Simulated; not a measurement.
```xyz
13
Lattice="17.0000 0.0000 0.0000 0.0000 17.0000 0.0000 0.0000 0.0000 2.7804" Properties=species:S:1:pos:R:3 pbc="T T T"
Ru     5.6514     5.6514     0.0000
Ru     5.5440     8.5000     0.0000
Ru     5.6514    11.3486     0.0000
Al     7.0364     7.0364     1.3902
Al     7.0364     9.9636     1.3902
Ru     8.5000     5.5440     0.0000
Ru     8.5000     8.5000     0.0000
Ru     8.5000    11.4560     0.0000
Al     9.9636     7.0364     1.3902
Al     9.9636     9.9636     1.3902
Ru    11.3486     5.6514     0.0000
Ru    11.4560     8.5000     0.0000
Ru    11.3486    11.3486     0.0000
```

Calculation: PBE (plane waves to 420 eV, PAW). Mesh 1×1×20. No spin polarisation, so a magnetic state wasn't tested. Periodic along z alone, with about 11 Å of vacuum beside it. A model structure. Only distortions within the start's symmetry and period were free. Buckling under compression is shut out by symmetry and the short period.

Question: Say what this body is, and give its properties.

Answer: Bare RuAl wire along [100], square section, 13 atoms a period. An idealised model, cut from the bulk lattice.
largest distance between nuclei across the axis: 8.06 Å
PBE gap: none (under 0.01 eV)
work function (PBE): 4.25 eV
axial stiffness dF/dε: 71 nN
